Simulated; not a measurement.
```
CELL_PARAMETERS angstrom
      4.67636     0.00000     0.00000
     -2.33818     4.04985     0.00000
      0.00000     0.00000    22.97407
ATOMIC_POSITIONS crystal
  Cd 0.00000 0.00000 0.00002
  Te 0.00000 0.00000 0.12503
  Cd 0.66667 0.33333 0.16670
  Te 0.66667 0.33333 0.29140
  Cd 0.33333 0.66667 0.33322
  Te 0.33333 0.66667 0.45821
  Cd 0.66667 0.33333 0.50005
  Te 0.66667 0.33333 0.62501
  Cd 0.33333 0.66667 0.66685
  Te 0.33333 0.66667 0.79183
  Cd 0.66667 0.33333 0.83349
  Te 0.66667 0.33333 0.95820
```

Methods: PBE (plane waves to 420 eV, PAW); HSE06 (plane waves to 420 eV, PAW). Geometries and values that name no level are of the first. Spin–orbit coupling is left out; with elements this heavy it can move edges by tenths of an eV. Its k-point mesh 9×9×2, Fermi–Dirac width 0.01 eV. HSE06 ran on meshes of its own (6×6×1); its edges and gaps are taken over the mesh and over extra points off it, mostly where PBE has its edges.

Task: Which polytype is this, and how does it compare with the cubic form?

Result: CdTe 6H (hchhhc), stacking ACBCBC, hexagonality 67 %, space group P3m1 (a stacking that need not occur in nature); +2.5 meV/atom against 3C, layer spacing over a = 0.8188 (ideal 0.8165), PBE gap 0.60 eV, HSE06 gap 1.44 eV.
